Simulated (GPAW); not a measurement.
GPAW run on AlCr2C (P6_3/mmc, 8 atoms in the cell): self-consistent single point.

Method: GPAW with PW91, LCAO dzp, GPAW PAW datasets PW91 (made by gpaw-setup).

```
AlCr2C
1.0
    2.80900     0.00000     0.00000
   -1.40450     2.43266     0.00000
    0.00000     0.00000    12.52954
Al Cr C
2 4 2
Direct
  0.66667   0.33333   0.25000
  0.33333   0.66667   0.75000
  0.33333   0.66667   0.41494
  0.66667   0.33333   0.58506
  0.66667   0.33333   0.91494
  0.33333   0.66667   0.08506
  0.00000   0.00000   0.50000
  0.00000   0.00000   0.00000
```

Reference input (self-consistent single point, DFT PBE, LCAO dzp, GPAW PAW datasets PBE (gpaw-data 1.0.1)): mode = lcao; h = 0.2 Å; basis = dzp; xc = PBE; kpts = 7 7 2; mesh shift (steps) = 0 0 0; occupations.name = methfessel-paxton; occupations.width = 0.136 eV; occupations.order = 1; convergence.density = 1e-05 e/electron; symmetry.symmorphic = false; symmetry.tolerance = 0.0005. This run's input differs from it in these lines:

```diff
@@ -20,3 +20,3 @@
             basis='dzp',
-            xc='PBE',
+            xc='PW91',
             kpts={'size': (7, 7, 2), 'gamma': True},
```

Its files differ too (potentials: GPAW PAW datasets PW91 (made by gpaw-setup)).

Log, with long lists cut:

```
     iter     time        total  log10-change:
                         energy   eigst   dens
iter:   1 --:--:--   -77.293688        c
iter:   2 --:--:--   -71.382949        c -0.72
iter:   3 --:--:--   -62.940917        c -0.83
iter:   4 --:--:--   -62.702179        c -1.22
iter:   5 --:--:--   -62.487595        c -1.27
iter:   6 --:--:--   -62.319294        c -1.41
iter:   7 --:--:--   -62.326277        c -1.99
iter:   8 --:--:--   -62.316388c       c -2.12
iter:   9 --:--:--   -62.315197c       c -2.60
iter:  10 --:--:--   -62.315180c       c -3.18
iter:  11 --:--:--   -62.315100c       c -3.23
iter:  12 --:--:--   -62.315094c       c -3.41
   [... 5 lines left out ...]
iter:  18 --:--:--   -62.315092c       c -4.77
iter:  19 --:--:--   -62.315091c       c -4.84
iter:  20 --:--:--   -62.315091c       c -4.89
iter:  21 --:--:--   -62.315090c       c -4.95
iter:  22 --:--:--   -62.315090c       c -5.01c
Converged after 22 iterations.

Dipole moment: (-0.534545, -0.925858, -4.023461) |e|*Ang

Energy contributions relative to reference atoms: (reference = -129619.277711)

Kinetic:        -32.988114
Potential:      +18.365515
External:        +0.000000
XC:             -48.587633
Entropy (-ST):   +0.004636
Local:           +0.892051
SIC:             +0.000000
--------------------------
Free energy:    -62.313545
Extrapolated:   -62.315090

Showing only first 2 kpts
 Kpt  Band  Eigenvalues  Occupancy
  0    17      9.39357    2.00000
  0    18     10.23272    2.01525
  0    19     10.23305    2.01537
  0    20     10.26563    2.03102

  1    17      9.38628    2.00000
  1    18     10.24878    2.02202
  1    19     10.24878    2.02202
  1    20     10.24910    2.02217

Fermi level: 10.50670

No gap
No difference between direct/indirect transitions
Energy (eV): -62.31509

Forces in eV/Ang:
  0 Al    0.00000    0.00000   -0.00000
  1 Al   -0.00000    0.00000    0.00000
  2 Cr   -0.00000   -0.00000   -0.79951
  3 Cr    0.00000    0.00000    0.79951
  4 Cr    0.00000    0.00000   -0.79951
  5 Cr   -0.00000   -0.00000    0.79951
  6 C     0.00000   -0.00000    0.00000
  7 C     0.00000   -0.00000    0.00000
```

The run converged in 22 iterations. Against the reference run the largest force goes from 0.830 to 0.800 eV/Å.

The starting cell comes from a database of computed structures (which also holds hypothetical and non-ambient phases and stackings), without a prior relaxation at this level. Its lattice was rescaled by a random factor within 2.5 % of one. Spin polarisation is off. Values carry the incompleteness of an atom-centred basis.

Cost on one core of a shared machine: roughly 10 min.
